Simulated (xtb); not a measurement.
xtb 6.7.1, GFN2-xTB: Hf(O)(F)(Cp) ([O]=[Hf+][F].c1cc[cH-]c1), 13 atoms. The geometry is a generated start, not checked to be a minimum at this level.

```json
{
 "run_flags": "--grad",
 "method": "GFN2-xTB",
 "--acc": "1 (default)",
 "--etemp (K)": "300 (default)",
 "basis_functions": "43",
 "valence_electrons": "42"
}
```

```xyz
13

Hf    -1.0650     0.1851     1.0744
O     -2.1668    -0.9210     1.8342
F     -1.3168     1.9248     1.6723
C      0.4709     1.0641    -0.6784
C     -0.4258     0.1306    -1.2518
C     -0.1628    -1.1413    -0.6654
C      0.8647    -0.9703     0.3038
C      1.2498     0.4011     0.2875
H      0.6068     2.0847    -1.0016
H     -1.0156     0.2927    -2.1476
H     -0.5596    -2.0910    -1.0006
H      1.4049    -1.7762     0.7862
H      2.1154     0.8167     0.7872
```

Charge 0 and multiplicity 1 are set for this test and not shown to be the ground state.

One run each on 1 thread. Values of broydamp tried: 0.02, 0.05, 0.1, 0.2, 0.4 (default), 0.6, 0.8, 1.

Problem. Predict the course of the SCC iterations along this series.

Solution. Fewest SCC iterations, within one of each other: 0.1 with 21, 0.2 with 22. The count rises to 34 at 1. All converge to one solution.

| broydamp | SCC iterations | end |
|---|---|---|
| 0.02 | 33 | same solution |
| 0.05 | 25 | same solution |
| 0.1 | 21 | same solution |
| 0.2 | 22 | same solution |
| 0.4 (default) | 23 | same solution |
| 0.6 | 24 | same solution |
| 0.8 | 29 | same solution |
| 1 | 34 | same solution |
